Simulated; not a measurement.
zinc blende AlP, (110) cell, strained to AlAs (held in plane at the lattice of AlAs): strain +4.01 and +3.97 % in plane, -2.02 % along the normal after relaxing.

```xyz
4
Lattice="4.0512 0.0000 0.0000 0.0000 5.7272 0.0000 0.0000 0.0000 3.8163" Properties=species:S:1:pos:R:3 pbc="T T T"
Al     0.0000     0.0190     0.0000
P      2.0256     1.4128     0.0000
Al     2.0256     2.8825     1.9082
P      0.0000     4.2764     1.9082
```

Methods: PBE (plane waves to 420 eV, PAW); HSE06 (plane waves to 420 eV, PAW). Geometries and values that name no level are of the first. Spin–orbit coupling is left out; PBE gaps are too small against experiment. Its k-point mesh 8×6×8, Fermi–Dirac width 0.01 eV. HSE06 ran on meshes of its own (5×4×5); its edges and gaps are taken over the mesh and over extra points off it, mostly where PBE has its edges.

All levels ran on one geometry.

```csv
level,mesh,gap (eV),valence edge over the mean potential (eV),conduction edge (eV)
PBE,8×6×8,1.40,2.53,3.93
HSE06,5×4×5,?,?,?
```

Problem. What belongs in the gaps?

Solution. 
- HSE06, gap (eV): 2.08
- HSE06, valence edge over the mean potential (eV): 2.07
- HSE06, conduction edge (eV): 4.14
